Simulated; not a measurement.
AlB2-type AlB₂, treated with PBE-D4 (PAW).

Settings: plane-wave cutoff 520 eV, 24×24×18 k mesh (along the axes of the cell as run), Fermi–Dirac smearing 0.05 eV, scalar-relativistic PAW data made under PBE.

Equation-of-state points:

| V (Å³/atom) | E − E_lowest (meV/atom) | P (GPa) |
|---|---|---|
| 7.979 | 8.44 | 8.41 |
| 8.145 | 2.04 | 4.00 |
| 8.311 | 0.00 | 0.00 |
| 8.478 | 1.92 | -3.64 |
| 8.644 | 7.43 | -6.93 |

Question: What bulk modulus B0 and pressure derivative B′ does a third-order Birch–Murnaghan fit give?

Answer: V0 = 8.311 Å³/atom, B0 = 191 GPa, B′ = 3.8 (fit to the energies at full precision).

Shape and atoms are relaxed at each volume.

Measured, for comparison: bulk modulus 170 ± 1 GPa (300 K, no zero-point or thermal correction, Al-deficient sample, Al0.89B2; as tabulated in Loa et al. (2002), arXiv:cond-mat/0206051). Computed (rounded) less measured: bulk modulus +12 %.

Note: the bulk modulus comes from volumes at which shape and atoms were relaxed.

The computed numbers hold no vibrational or temperature effects.
